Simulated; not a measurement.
Take ZnSe in the zinc blende structure (space group F-43m, No. 216) as the base.

```
CELL_PARAMETERS angstrom
      0.00000     2.86650     2.86650
      2.86650     0.00000     2.86650
      2.86650     2.86650     0.00000
ATOMIC_POSITIONS crystal
  Zn 0.00000 0.00000 0.00000
  Se 0.25000 0.25000 0.25000
```

Cartesian axes are those of the cell as printed.

The values are results of PBE (plane waves to 420 eV, PAW, no SOC), not measurements.

One thing is altered: the cell is stretched by 2.50 % along z with no lateral relaxation; the atoms relax in the strained cell.

Task: Predict the stress tensor and what it implies for the stiffness.

Result: Stress of the strained cell less that of the base (GPa, compression positive):
```
  -1.03    0.00    0.00
   0.00   -1.03    0.00
   0.00    0.00   -1.93
```

Then −Δσ_ii/ε with ε = 0.0250 gives secant stiffness values (nonlinear terms included at this strain): C33 ≈ 77 GPa, C13 ≈ 41 GPa and C23 ≈ 41 GPa.

Stability against distortions was not tested.

The program is a code for electronic structure.
